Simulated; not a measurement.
Here is the system:

```
CELL_PARAMETERS angstrom
     -0.03127     2.27992     2.24035
      2.29789    -0.01194     2.22102
      2.29482     2.25752    -0.00887
ATOMIC_POSITIONS crystal
  P  0.74872 0.75001 0.75028
  B  0.00128 0.99999 0.99972
```

No spin polarisation.

Calculations: PBE/PAW, no spin-orbit coupling. Settings: 12×12×12 k-points, 0.05 eV Fermi–Dirac smearing.

Predict the band gap, stress and gap character.

The band gap is 0.84 eV, the stress (xx, yy, zz, yz, xz, xy; compression positive) comes out as (-4.38, 0.23, 4.57, -0.88, 2.29, 2.67) GPa and the gap character is indirect, Γ → k = (0.417, 0.417, 0) in the run's primitive reciprocal basis.

The cells carry an imposed strain or load. No phonon test of stability was made. The cell was made from BP in the zinc blende structure (space group F-43m, No. 216) by this change: strain tensor (xx, yy, zz, yz, xz, xy) = (+1.66, +0.02, −1.72, +0.23, −0.62, −0.76) %.
